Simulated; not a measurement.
Consider this model of amorphous carbon (C₁₂₈).

```xyz
128
Lattice="10.2962 -0.1153 -0.1644 -0.1153 10.3322 0.1437 -0.1643 0.1436 9.9531" Properties=species:S:1:pos:R:3 pbc="T T T"
C      8.9862     6.8669     8.8299
C      0.5459    10.1160     9.5260
C      6.8853     5.6466     2.9280
C      8.4997     3.6820     2.3693
C      3.8833     2.2555     8.6451
C      9.0650     4.7504     7.7743
C      1.6120     1.8853     0.4754
C      1.5899     1.7770     1.9557
C      3.2275     5.6783     6.6079
C      6.4009     4.2692     4.8436
C      4.1015     5.8668     1.5752
C     10.0062     6.6839     4.1744
C      8.4664     5.3033     2.6076
C      9.1378     0.8223     4.8296
C      3.3786     9.2387     5.3024
C      6.2604     4.4582     2.1930
C      3.9974     4.0052     5.3682
C      9.4876     9.0872     1.2878
C      2.0279     3.1691     0.1171
C      2.9479     7.4331     3.3759
C      4.6230     2.1119     1.0312
C      5.8248     9.6498     5.7264
C      5.3641     4.8574     7.4773
C      7.1520     9.6982     2.8366
C      6.5250     4.2086     7.8763
C      3.7523     3.1679     7.8230
C      0.9350     6.5972     2.3255
C      6.8054     0.2546     6.2933
C      4.4210     1.1827     5.2583
C      7.4147    10.0971     7.5834
C      4.9890     0.1377     2.3061
C      3.7187     5.5508     5.0090
C      0.9577     5.9911     7.7570
C      5.3143     3.4103     5.0702
C      1.4571     5.3981     8.9477
C      0.2936     9.2814     7.0750
C      1.0747     1.1462     9.3246
C      3.0689     9.2156     7.6178
C      2.4241     9.6147     6.4334
C      9.7508     3.6068     7.0757
C      0.5836     1.1451     6.8405
C      3.0178     3.9434     0.8035
C      4.0576     4.3001     6.9450
C      4.4981    10.1482     5.5239
C      7.8145     1.0608     4.4490
C      5.1394     7.7753     4.2605
C      8.3749     8.9925     9.9376
C      8.1625     8.6905     3.4143
C      6.1481     5.5277     4.2432
C      0.1372     7.5924     3.1600
C      4.2888     3.4939     1.1424
C      8.5380     6.2055     1.3055
C      9.6483     1.3364     6.0978
C      2.4632     1.0241     2.6997
C      1.0264     0.3720     4.5729
C      0.0197     9.3113     8.4492
C      0.6643     2.9294     2.5410
C      9.5640     2.6503     2.3238
C      9.0089     8.4208     8.6107
C      5.0393     6.2562     4.5803
C      1.3835     3.9718     8.9245
C      6.2816     6.9016     8.5097
C      8.0777     8.8609     7.4138
C      9.2055     5.5616     3.9052
C      1.7267     5.5094     6.6331
C      2.1826     0.9333     4.1210
C      4.7526     8.6462     8.7673
C      0.6027     6.3019     0.9373
C      9.9951     0.4858     3.7855
C      0.1425     7.4299     5.4443
C      3.5448     0.0721     2.2224
C      7.3585     7.0469     1.1797
C      5.8231     9.3617     2.5286
C      5.4854     1.4484     1.9940
C      0.6114     3.2039     8.0409
C      4.1420     7.1189     2.2717
C      3.6791     9.6381     8.8621
C      2.6641     6.0468     3.9297
C      7.2324     8.1578     0.2681
C      1.1295     4.7111     5.6746
C      6.6301     2.8767     8.1513
C      1.7063     5.8445     0.2959
C      7.1551     3.2856     2.2310
C      0.6037     9.2975     0.8969
C      3.9652     1.4864     9.8607
C      0.8494     1.8100     8.0792
C      9.8144     5.9220     7.9225
C      9.8828     8.2420     6.0452
C      6.7392     1.9104     2.3360
C      7.6480     0.5936     8.6457
C      7.6762     8.3793     4.8500
C      1.1185    10.3260     6.2844
C      6.8812     1.5669     5.5472
C      9.1593     1.0819     2.3949
C      7.0922     1.8266     8.5742
C      1.6075     5.4952     3.1702
C     10.0305     4.3257     5.7430
C      1.6761     3.8008     4.6737
C      6.2095     8.5221     5.0514
C      5.0157     4.6248     1.6544
C      7.7744     2.6994     5.9097
C      8.3159     0.1473     9.8130
C      9.3215     8.4096     2.6307
C      8.9686     2.4556     6.5494
C      3.0035     9.6417     1.2399
C      7.6664     0.8765     2.9513
C      5.5124     2.0722     5.2539
C      2.8762     3.0582     5.0154
C      1.7395     8.8935     1.5241
C      1.2496     4.0825     3.3384
C      6.5470     6.9148     2.2642
C      1.6595     7.9008     2.6669
C      5.2580     6.1959     7.7910
C      9.0861     0.2052     1.1183
C      7.5596     6.3222     8.5251
C      7.6857     3.9145     5.1974
C      9.5402     6.3253     0.3499
C      3.1359     1.7205     4.9219
C      7.6947     5.0064     8.0879
C      3.6923     8.2771     4.3717
C      3.9413     8.0490     7.6804
C      3.5954    10.2791     0.0847
C      4.0020     6.7328     7.3703
C      5.4420     7.8271     2.7092
C      8.9416     4.6172     4.9473
C      8.4298     8.4321     6.0516
C      2.9124     5.3491     0.9677
C      5.9610     8.1239     9.2189
```

Level of theory: PBE-D3(BJ), scalar-relativistic without spin-orbit coupling (plane waves to 420 eV, PAW). In the spin-polarised cell the level spacing at the Fermi energy can part levels of unlike spin.

Preparation: random packing, a CHGNet melt and quench, and a DFT relaxation. The hot cell started wider than the set density and was brought back towards it in steps. It is the lowest in DFT energy of 4 quenches. It is a model cell: composition and starting density were chosen by hand, and all elements were melted together. The geometry includes D3(BJ) dispersion. Its density started from a set value of 3.27 and ended at 2.41 g/cm³. The simulated quench (nominally 820 K/ps over its main leg) is rapid and tends to freeze in more defects than a deposited or slowly cooled glass has. Values belong to this one cell and scatter from quench to quench. Volume and shape were free in the relaxation. On a 2×2×2 Γ-centred mesh force components of up to 0.28 eV/Å stay, since the relaxation ran on one k-point at (1/4, 1/4, 1/4).

Bonds are counted up to C-C 1.80 Å.

Problem. Give the coordination numbers, mean bond lengths and angles.

Solution. 
```yaml
Mean coordination of C: 3.12 (5 with 2, 102 with 3, 21 with 4)
Mean C-C bond: 1.469 Å (spread 0.078 Å, 200 counted)
Bond angle at C: mean 116.8°, spread 12.4°
```
